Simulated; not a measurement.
# Response to strain in HfS2

Consider HfS2 in the CdI2 type structure (space group P-3m1, No. 164; layered, stacked along the Cartesian z axis).

```
HfS2
1.0
    3.60567     0.00000     0.00000
   -1.80284     3.12261     0.00000
    0.00000     0.00000     5.76804
Hf S
1 2
Direct
  0.00000   0.00000   0.00000
  0.33333   0.66667   0.25250
  0.66667   0.33333   0.74750
```

Cartesian axes are those of the cell as printed.

Strains are applied to the cell and any free atomic positions relax; under biaxial strain the out-of-plane vector relaxes too; under stress the whole cell relaxes.

Computed with PBE-D3(BJ), no SOC.

Notes on the quantities. pressure: mean of the normal stresses, compression positive.

```tsv
case	width of the top valence band	shortest interatomic distance	pressure	band gap
base	2.10 eV	2.541 Å	0.00 GPa	0.85 eV
biaxial strain −4.02 %, plane normal [001], relaxed out of plane	2.37 eV	2.510 Å	5.24 GPa	0.37 eV
biaxial strain −0.18 %, plane normal [001], relaxed out of plane	2.10 eV	2.539 Å	0.20 GPa	0.84 eV
biaxial strain +1.22 %, plane normal [001], relaxed out of plane	2.09 eV	2.550 Å	-1.30 GPa	0.92 eV
isotropic strain +1.16 %	2.00 eV	2.551 Å	-1.48 GPa	1.00 eV
uniaxial strain ε_xx = +2.49 %	–	2.539 Å	-1.39 GPa	0.92 eV
uniaxial strain ε_yy = +0.24 %	–	2.541 Å	-0.14 GPa	0.86 eV
uniaxial strain ε_zz = −3.08 %	2.28 eV	2.536 Å	0.81 GPa	0.67 eV
uniaxial stress, 0.5 GPa compression along z	2.17 eV	2.540 Å	–	0.79 eV
```

Spin-orbit coupling, missing from the scalar runs, can matter with Hf. Stability under load was not tested beyond the relaxation.
